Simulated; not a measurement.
# The 1x1 (110) surface of 3C silicon carbide (cut with top plane C + Si)

Host crystal: 3C silicon carbide, with a band gap (PBE, scalar-relativistic without spin-orbit coupling).

All values below come from PBE (plane waves to 420 eV, PAW).

Slab: 12 atoms, 7.7 Å thick at the start (thin: gaps and levels are the slab's own); k 6x6x1, smearing 0.01 eV, dipole-corrected; started from already relaxed positions, with 6 atoms held and the rest free; symmetry of the start imposed; no spin, no spin-orbit, no U.

```yaml
gap_of_the_slab_on_its_k_mesh: 0.45 eV
highest_filled_level_below_the_top_vacuum_level: 5.54 eV
cost: around 28 core-seconds (rough)
```
